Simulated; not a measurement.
Antifluorite Li2S was calculated with PBE-D3(BJ) (PAW).

Run with plane-wave cutoff 500 eV, 10×10×10 k mesh, gaussian smearing 0.02 eV, scalar-relativistic PAW data made under PBE.

Cell (relaxed at this level):

```
Li2S
1.0
    0.00000     2.78478     2.78478
    2.78478     0.00000     2.78478
    2.78478     2.78478     0.00000
Li S
2 1
Cartesian
  1.39239   1.39239   1.39239
  4.17717   4.17717   4.17717
  0.00000   0.00000   0.00000
```

Give the computed band gap.


band gap: 3.34 eV (on the SCF k mesh)

The result took roughly 12 core-seconds.
